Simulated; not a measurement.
# A computed series for TiAl: response to strain

Take TiAl (space group P4/mmm, No. 123; relaxed with 0.1 eV smearing) as the base.

```
TiAl
1.0
    2.82388     0.00000     0.00000
    0.00000     2.82388     0.00000
    0.00000     0.00000     4.07463
Al Ti
1 1
Cartesian
  1.41194   1.41194   2.03732
  0.00000   0.00000   0.00000
```

Cartesian axes are those of the cell as printed.

Strains are applied to the cell and any free atomic positions relax; under stress the whole cell relaxes.

Computed with PBE, PAW, 420 eV (no spin-orbit coupling), earlier PAW set.

Candidates:
(a) strain tensor (xx, yy, zz, yz, xz, xy) = (+1.78, +0.49, −0.97, +1.20, +0.16, +0.06) %
(b) uniaxial strain ε_zz = −0.91 %
(c) uniaxial stress, 3 GPa compression along z

Notes on the quantities. energy relative to the base: free energy F.

### Question
Order them by energy relative to the base, lowest first.

### Answer
(b) uniaxial strain ε_zz = −0.91 % (+0.7 meV/atom), (c) uniaxial stress, 3 GPa compression along z (+4.9 meV/atom), (a) strain tensor (xx, yy, zz, yz, xz, xy) = (+1.78, +0.49, −0.97, +1.20, +0.16, +0.06) % (+5.9 meV/atom)

Beyond what the load breaks, stability against distortions was not tested. All final runs are without spin polarisation.
